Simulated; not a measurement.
Here is the system:

```yaml
crystal:
  lattice:
    - [3.52304, 0.00000, 0.00000]
    - [-1.76152, 3.05104, 0.00000]
    - [0.00000, 0.00000, 5.73139]
  atoms:
    - { symbol: In, position: [0.66667, 0.33333, 0.50134] }
    - { symbol: In, position: [0.33333, 0.66667, 0.00134] }
    - { symbol: N, position: [0.66667, 0.33333, 0.87866] }
    - { symbol: N, position: [0.33333, 0.66667, 0.37866] }
```

Method: PBEsol, rigid bands (plane waves, PAW, scalar-relativistic). Condition of this run: biaxial stress xx = yy = 1 GPa (compression positive) (the target of the relaxation). How the cell was made: cell and atoms relaxed with PBEsol, then loaded as said.

Question: Is this a good metal at this level?

Answer: No. No gap shows, but r2SCAN opens one on the same cell, so the missing gap may be the functional's error (that test had no spin-orbit coupling). N(E_F) = 0.0076 states/eV a cell at 300 K and the Drude plasma energy along the best axis is 0.21 eV, far under the several eV or more of a simple or noble metal.

Spin-orbit coupling is left out; it can open or close a small gap.
